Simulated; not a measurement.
Consider ZnS in the zinc blende structure (space group F-43m, No. 216; a = 5.443 Å). Axes: x, y, z lie along the cube axes.

All numbers come from PBE/PAW, without spin-orbit coupling.

Base values:

The pressure is 0.01 GPa and the band gap is 2.02 eV.

Perturbation: uniaxial strain ε_zz = +1.00 %, all other strain components held at zero; the atoms relax in the strained cell.

### Question
Predict the new pressure and band gap.

### Answer
The pressure (mean of the normal stresses, compression positive) drops by 0.68 GPa to -0.67 GPa; the band gap decreases by 0.054 eV to 1.96 eV.

Stability against distortions was not tested.
